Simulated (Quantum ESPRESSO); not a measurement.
Output of a Quantum ESPRESSO run (abridged):

```
     Message from routine setup:
     using ibrav=0 with symmetry is DISCOURAGED, use correct ibrav instead
     G-vector sticks info
     --------------------
     sticks:   dense  smooth     PW     G-vecs:    dense   smooth      PW
     Sum        1393    1393    409                34327    34327    5329

     bravais-lattice index     =            0
     lattice parameter (alat)  =       7.4854  a.u.
     unit-cell volume          =     296.5726 (a.u.)^3
     number of atoms/cell      =            2
     number of atomic types    =            2
     number of electrons       =        20.00
     number of Kohn-Sham states=           14
     kinetic-energy cutoff     =      90.0000  Ry
     charge density cutoff     =     360.0000  Ry
     scf convergence threshold =      1.0E-10
     mixing beta               =       0.7000
     number of iterations used =            8  plain     mixing
     Exchange-correlation= PBE
                           (   1   4   3   4   0   0   0)

     crystal axes: (cart. coord. in units of alat)
               a(1) = (   0.000000   0.707107   0.707107 )
               a(2) = (   0.707107   0.000000   0.707107 )
               a(3) = (   0.707107   0.707107   0.000000 )

     reciprocal axes: (cart. coord. in units 2 pi/alat)
               b(1) = ( -0.707107  0.707107  0.707107 )
               b(2) = (  0.707107 -0.707107  0.707107 )
               b(3) = (  0.707107  0.707107 -0.707107 )

     ./Be.upf
     Pseudo is Norm-conserving, Zval =  4.0
     Using radial grid of 1358 points,  4 beta functions with:

     ./Te.upf
     Pseudo is Norm-conserving + core correction, Zval = 16.0
     Using radial grid of 1294 points,  9 beta functions with:

     atomic species   valence    mass     pseudopotential
     Be                4.00     9.01220     Be( 1.00)
     Te               16.00   127.60000     Te( 1.00)

     24 Sym. Ops. (no inversion) found

   Cartesian axes

     site n.     atom                  positions (alat units)
         1        Be     tau(   1) = (   0.0000000   0.0000000   0.0000000  )
         2        Te     tau(   2) = (   0.3535534   0.3535534   0.3535534  )

     number of k points=    29  Fermi-Dirac smearing, width (Ry)=  0.0037
                       cart. coord. in units 2pi/alat
        k(    1) = (   0.0000000   0.0000000   0.0000000), wk =   0.0039062
        k(    2) = (   0.0883883   0.0883883  -0.0883883), wk =   0.0312500
        k(    3) = (   0.1767767   0.1767767  -0.1767767), wk =   0.0312500
   [... 26 lines left out ...]

     Dense  grid:    34327 G-vectors     FFT dimensions: (  45,  45,  45)

     Initial potential from superposition of free atoms

     starting charge      19.9996, renormalised to      20.0000

     Self-consistent Calculation

     iteration #  1     ecut=    90.00 Ry     beta= 0.70
     Davidson diagonalization with overlap
     ethr =  1.00E-02,  avg # of iterations =  4.4

     Threshold (ethr) on eigenvalues was too large:
     Diagonalizing with lowered threshold

     Davidson diagonalization with overlap
     ethr =  1.71E-04,  avg # of iterations =  3.2

     total energy              =    -237.52949957 Ry
     estimated scf accuracy    <       0.03590767 Ry

     iteration #  2     ecut=    90.00 Ry     beta= 0.70
     Davidson diagonalization with overlap
     ethr =  1.80E-04,  avg # of iterations =  2.0

     total energy              =    -237.53350841 Ry
     estimated scf accuracy    <       0.00260323 Ry

     iteration #  3     ecut=    90.00 Ry     beta= 0.70
     Davidson diagonalization with overlap
     ethr =  1.30E-05,  avg # of iterations =  2.7

     total energy              =    -237.53401426 Ry
     estimated scf accuracy    <       0.00020774 Ry

   [... 3 blocks of this kind left out ...]

     iteration #  7     ecut=    90.00 Ry     beta= 0.70
     Davidson diagonalization with overlap
     ethr =  1.38E-11,  avg # of iterations =  3.8

     total energy              =    -237.53405630 Ry
     estimated scf accuracy    <          2.2E-10 Ry

     iteration #  8     ecut=    90.00 Ry     beta= 0.70
     Davidson diagonalization with overlap
     ethr =  1.11E-12,  avg # of iterations =  2.1

     End of self-consistent calculation

          k = 0.0000 0.0000 0.0000 (  4279 PWs)   bands (ev):

   -92.3410 -28.3689 -28.3689 -28.3689 -28.3576 -28.3576  -4.4454   7.9597
     7.9597   7.9597  11.5818  11.5818  11.5818  11.9036

          k = 0.0884 0.0884-0.0884 (  4282 PWs)   bands (ev):

   -92.3410 -28.3686 -28.3684 -28.3684 -28.3576 -28.3576  -4.2947   6.6286
     7.7186   7.7186  11.5460  11.9334  11.9334  13.1719

   [... 27 blocks of this kind left out ...]

     the Fermi energy is     8.9794 ev

!    total energy              =    -237.53405630 Ry
     estimated scf accuracy    <          1.8E-12 Ry
     smearing contrib. (-TS)   =      -0.00000000 Ry
     internal energy E=F+TS    =    -237.53405630 Ry

     The total energy is F=E-TS. E is the sum of the following terms:
     one-electron contribution =    -115.82080029 Ry
     hartree contribution      =      59.79510764 Ry
     xc contribution           =     -54.00646527 Ry
     ewald contribution        =    -127.50189838 Ry

     convergence has been achieved in   8 iterations

     Forces acting on atoms (cartesian axes, Ry/au):

     atom    1 type  1   force =     0.00000000    0.00000000   -0.00000000
     atom    2 type  2   force =     0.00000000    0.00000000    0.00000000

     Total force =     0.000000     Total SCF correction =     0.000000

          total   stress  (Ry/bohr**3)                   (kbar)     P=       20.60
   0.00014000   0.00000000   0.00000000           20.60        0.00        0.00
   0.00000000   0.00014000   0.00000000            0.00       20.60        0.00
   0.00000000   0.00000000   0.00014000            0.00        0.00       20.60

   JOB DONE.
```

Question: Write an input that gives this output.

Answer: Other spellings and defaults could give the same log, and not every line can be read from it. The input that was run (DFT, PBE, plane waves, PseudoDojo standard norm-conserving (PBE) pseudopotentials):

```fortran
&control
   calculation = 'scf'
   prefix = 'bete'
   outdir = './out'
   pseudo_dir = './'
   tprnfor = .true.
   tstress = .true.
/
&system
   ibrav = 0
   nat = 2
   ntyp = 2
   ecutwfc = 90
   occupations = 'smearing'
   smearing = 'fermi-dirac'
   degauss = 0.0036749
/
&electrons
   conv_thr = 1.0d-10
   mixing_beta = 0.7
/
ATOMIC_SPECIES
Be     9.0122  Be.upf
Te   127.6000  Te.upf
ATOMIC_POSITIONS crystal
Be    0.0000000000    0.0000000000    0.0000000000
Te    0.2500000000    0.2500000000    0.2500000000
K_POINTS automatic
8 8 8  0 0 0
CELL_PARAMETERS angstrom
   0.0000000000     2.8009250000     2.8009250000
   2.8009250000     0.0000000000     2.8009250000
   2.8009250000     2.8009250000     0.0000000000
```

The starting cell has typed, rounded lattice constants, without a prior relaxation at this level. Its lattice was rescaled by up to half a per cent.
